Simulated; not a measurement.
Subject: the formation energy of the neutral V_P in BP (zinc blende, F-43m). Reaction: 32 BP (zinc blende) → cell A + P (black phosphorus).

Cell A: a supercell of 64 sites of BP (zinc blende, F-43m) with one empty P site amid 4 B; an odd number of electrons; spin state with PBE: net moment 0.9 μB a cell, k-point mesh 3×3×3.
```yaml
crystal:
  lattice:
    - [9.01439, 0.00000, 0.00000]
    - [0.00000, 9.01439, 0.00000]
    - [0.00000, 0.00000, 9.01439]
  atoms:
    - { symbol: B, position: [0.00013, 0.99988, 0.99988] }
    - { symbol: B, position: [0.00013, 0.25005, 0.25005] }
    - { symbol: B, position: [0.25028, 0.99960, 0.25034] }
    - { symbol: B, position: [0.25028, 0.25033, 0.99960] }
    - { symbol: P, position: [0.12538, 0.12463, 0.37532] }
    - { symbol: P, position: [0.12539, 0.37531, 0.12463] }
    - { symbol: P, position: [0.37504, 0.12496, 0.12497] }
    - { symbol: P, position: [0.37384, 0.37700, 0.37700] }
    - { symbol: B, position: [0.00041, 0.99959, 0.50020] }
    - { symbol: B, position: [0.00041, 0.25033, 0.74973] }
    - { symbol: B, position: [0.25017, 0.00008, 0.74983] }
    - { symbol: B, position: [0.25017, 0.24985, 0.50010] }
    - { symbol: P, position: [0.12539, 0.12530, 0.87462] }
    - { symbol: P, position: [0.12707, 0.37700, 0.62376] }
    - { symbol: P, position: [0.37504, 0.12496, 0.62497] }
    - { symbol: P, position: [0.37625, 0.37700, 0.87293] }
    - { symbol: B, position: [0.00040, 0.50020, 0.99960] }
    - { symbol: B, position: [0.00041, 0.74973, 0.25034] }
    - { symbol: B, position: [0.25017, 0.50009, 0.24986] }
    - { symbol: B, position: [0.25017, 0.74983, 0.00008] }
    - { symbol: P, position: [0.12708, 0.62376, 0.37701] }
    - { symbol: P, position: [0.12539, 0.87462, 0.12531] }
    - { symbol: P, position: [0.37504, 0.62496, 0.12497] }
    - { symbol: P, position: [0.37624, 0.87293, 0.37701] }
    - { symbol: B, position: [0.99992, 0.50009, 0.50010] }
    - { symbol: B, position: [0.99992, 0.74983, 0.74984] }
    - { symbol: B, position: [0.24431, 0.49424, 0.75569] }
    - { symbol: B, position: [0.24432, 0.75568, 0.49426] }
    - { symbol: P, position: [0.12707, 0.62617, 0.87293] }
    - { symbol: P, position: [0.12707, 0.87293, 0.62617] }
    - { symbol: P, position: [0.37383, 0.87292, 0.87292] }
    - { symbol: B, position: [0.49980, 0.99959, 0.99960] }
    - { symbol: B, position: [0.49980, 0.25033, 0.25034] }
    - { symbol: B, position: [0.74995, 0.99988, 0.25005] }
    - { symbol: B, position: [0.74995, 0.25005, 0.99988] }
    - { symbol: P, position: [0.62469, 0.12530, 0.37531] }
    - { symbol: P, position: [0.62469, 0.37531, 0.12531] }
    - { symbol: P, position: [0.87504, 0.12496, 0.12497] }
    - { symbol: P, position: [0.87470, 0.37531, 0.37531] }
    - { symbol: B, position: [0.49991, 0.00008, 0.50010] }
    - { symbol: B, position: [0.49991, 0.24985, 0.74983] }
    - { symbol: B, position: [0.74967, 0.99959, 0.74973] }
    - { symbol: B, position: [0.74967, 0.25033, 0.50020] }
    - { symbol: P, position: [0.62469, 0.12463, 0.87462] }
    - { symbol: P, position: [0.62300, 0.37700, 0.62617] }
    - { symbol: P, position: [0.87504, 0.12496, 0.62496] }
    - { symbol: P, position: [0.87538, 0.37531, 0.87462] }
    - { symbol: B, position: [0.49991, 0.50010, 0.00008] }
    - { symbol: B, position: [0.49990, 0.74983, 0.24986] }
    - { symbol: B, position: [0.74967, 0.50020, 0.25034] }
    - { symbol: B, position: [0.74967, 0.74973, 0.99960] }
    - { symbol: P, position: [0.62300, 0.62617, 0.37701] }
    - { symbol: P, position: [0.62469, 0.87462, 0.12463] }
    - { symbol: P, position: [0.87504, 0.62496, 0.12497] }
    - { symbol: P, position: [0.87538, 0.87461, 0.37531] }
    - { symbol: B, position: [0.50575, 0.49425, 0.49426] }
    - { symbol: B, position: [0.50575, 0.75568, 0.75568] }
    - { symbol: B, position: [0.75015, 0.50009, 0.74984] }
    - { symbol: B, position: [0.75015, 0.74984, 0.50010] }
    - { symbol: P, position: [0.62300, 0.62376, 0.87293] }
    - { symbol: P, position: [0.62300, 0.87293, 0.62377] }
    - { symbol: P, position: [0.87503, 0.62496, 0.62497] }
    - { symbol: P, position: [0.87470, 0.87462, 0.87462] }
```

Reference: P (black phosphorus, Cmce), 4 atoms in the cell, k-point mesh 10×8×10 on the run's own vectors. Conventional cell: a = 3.3232 Å, b = 10.1915 Å, c = 4.1583 Å, α = β = γ = 90.00°.

Reference: BP (zinc blende, F-43m), 64 atoms in the cell, the relaxed perfect crystal repeated, atoms not moved again, k-point mesh 3×3×3 on the run's own vectors.

Plane-wave PAW calculations with the program, its PAW set soft_1, cutoff 420 eV, 500 eV for r2SCAN. The structures are at rest with PBE+D3(BJ), within the held lattices; other levels are single points on them. HSE06 runs on coarser k-point meshes, mended by the PBE difference between the two meshes. Some cells are metallic or hold partly filled levels, where a hybrid on a coarse mesh is less sure. Neutral cells; Fermi-Dirac smearing of at most 0.05 eV in the solids, energies taken to zero width. The lattices are those relaxed with PBE+D3(BJ), so at other levels the solids can be strained, which adds to the spread. Larger cells are relaxed from a start prepared with the learned potential CHGNet, on a coarser mesh till forces fall under 0.03 eV/Å, which some starts already meet. A dispersion term (D3(BJ), or D4 for r2SCAN) was computed beside these levels and is taken off wherever the name lacks it. Nuclei at rest; no vibrational terms. No structure search was made; lower ones may exist. The four B atoms round the vacancy stay equivalent (nearly tetrahedral), with an odd electron in a degenerate level, so a Jahn-Teller distortion could lower the energy. No search over spin orders was made beyond those shown. Values are for these cell sizes. A has a net moment of 0.5 μB with HSE06, on its coarser mesh, and 0.9 μB with PBE, where one localised unpaired electron would give 1 μB. The HSE06 run may thus hold a higher state, and its formation energy is less sure. Mesh and cell size may move defect energies by 0.1 eV or more. The value holds for the reservoirs listed; other chemical potentials shift it.

Problem. What is the computed value (PBE)?

Solution. 5.67 eV, for 32 BP (zinc blende) → cell A + P (black phosphorus).

Problem. How does the value move with the functional?

Solution. 
```csv
Method,value (eV),less PBE
PBE+D3(BJ),6.08,0.41
r2SCAN,5.97,0.30
HSE06,6.59,0.92
```

The levels shown span 0.92 eV, from PBE (5.67) to HSE06 (6.59).
